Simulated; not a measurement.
```xyz
74
Lattice="10.9357 0.0000 0.0000 -5.4678 9.4706 0.0000 0.0000 0.0000 24.5700" Properties=species:S:1:pos:R:3 pbc="T T T"
B     -2.3026     7.3117     9.0633
B      2.8767     0.3331     9.0325
B      0.5747     1.3291     8.9867
B      0.2870     3.8206     9.0633
B      0.0000     6.3137     9.1020
B     -0.2880     8.8062     9.0875
B      2.5887     2.8246     9.0630
B      2.3025     5.3169     9.0875
B      2.0156     7.8088     9.0633
B      7.1951     0.8296     9.0630
B      4.8916     1.8276     9.0948
B      4.6048     4.3206     9.0948
B      4.3180     6.8128     9.0325
B      4.0295     9.3038     8.9867
B      6.9072     3.3224     9.0948
B      6.6197     5.8164     9.0630
B     -4.6042     8.3083     8.9867
B      9.2089     2.3247     9.0325
B     -2.0146     4.8181     9.0875
N     -1.4393     6.1483     9.0959
N     -1.7273     8.6411     9.0612
N      1.4385     0.1670     8.9765
N      1.1497     2.6580     9.0268
N      0.8630     5.1500     9.0959
N      0.5764     7.6430     9.0959
N      3.4521     1.6619     9.0623
N      3.1653     4.1537     9.0891
N      2.8793     6.6459     9.0612
N      2.5911     9.1373     9.0268
N      5.7558     0.6643     9.0891
N      5.4678     3.1569     9.1067
N      5.1811     5.6500     9.0623
N      4.8932     8.1413     8.9765
N      7.7704     2.1586     9.0623
N      7.4824     4.6525     9.0891
N     -3.7408     7.1459     9.0268
N     10.0718     1.1623     8.9765
N     -1.1519     3.6541     9.0612
S      7.2913     6.3099    12.3856
S      1.8262    -0.0011    12.3844
S     10.0235     1.5821    12.3844
S     -0.9105     4.7374    12.3862
S     -0.9099     7.8904    12.3862
S      1.8255     3.1595    12.3856
S      1.8204     6.3134    12.3862
S      1.8189     9.4717    12.3856
S      4.5587     1.5790    12.3863
S      4.5559     4.7331    12.3863
S      4.5538     7.8896    12.3844
S      7.2889     3.1585    12.3863
Mo     8.2024     4.7345    13.9515
Mo    -2.7334     7.8906    13.9496
Mo     0.0000     0.0000    13.9464
Mo     0.0010     3.1581    13.9496
Mo     0.0000     6.3137    13.9523
Mo     2.7350     1.5790    13.9495
Mo     2.7343     4.7362    13.9515
Mo     2.7324     7.8925    13.9496
Mo     5.4669    -0.0002    13.9515
Mo     5.4678     3.1569    13.9522
Mo     5.4678     6.3125    13.9495
Mo     8.2008     1.5791    13.9495
S      7.2900     6.3131    15.5168
S      1.8218    -0.0004    15.5143
S     10.0251     1.5780    15.5143
S     -0.9105     4.7344    15.5183
S     -0.9125     7.8919    15.5183
S      1.8233     3.1568    15.5168
S      1.8230     6.3148    15.5183
S      1.8223     9.4712    15.5168
S      4.5558     1.5783    15.5181
S      4.5568     4.7360    15.5181
S      4.5566     7.8930    15.5143
S      7.2909     3.1563    15.5181
```

Level of theory: PBE+D3(BJ) (plane waves to 420 eV, PAW). Scalar-relativistic, without spin–orbit coupling; the runs are not spin-polarised; PBE gaps are too small against experiment. Its k-point mesh 3×3×1, Fermi–Dirac width 0.01 eV. A dipole correction is on.

**Question.** Name the layers and their stacking, and give its binding, gap and band alignment.

**Answer.** MoS2 (√12×√12) on hBN (√19×√19), twisted by 173.4° (MoS2 trigonal-prismatic (1H); layers strained to one cell).
The step of the vacuum level across the stack (top less bottom) comes out as +0.19 eV and the in-plane strain of MoS2 against the same sheet relaxed alone is +0.1 %. The interaction energy of the frozen layers comes out as -19.9 meV/Å². The interaction energy without the D3 term at this geometry is +4.2 meV/Å², the PBE gap over the mesh and listed points off it comes out as 1.76 eV and the valence and conduction edges under the vacuum level of the lower face is 5.74 and 3.98 eV. The valence and conduction offsets, upper less lower, from the shift of the potential inside the sheets comes out as +0.11 and -2.80 eV, the pair of offsets from the separate layers' vacuum levels comes out as -0.12 and -3.03 eV and the alignment comes out as type I (straddling).
